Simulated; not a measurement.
# The (001) surface of tetragonal WSi2 in its 1x1 cell (cut with top plane Si, bottom plane Si)

Level of theory: PBE (plane waves to 420 eV, PAW).

Model: 6-atom slab, Si4W2, 6.5 Å thick at the start (thin: gaps and levels are the slab's own), 10x10x1 mesh, Fermi-Dirac 0.1 eV, dipole correction, all atoms relaxed; symmetry of the start imposed; no spin, no spin-orbit, no U.

```
Quantity                                                Value
-----------------------------  ------------------------------
work function of the top face                         4.48 eV
energy released by relaxation                        0.033 eV
cost                           around 60 core-seconds (rough)
```
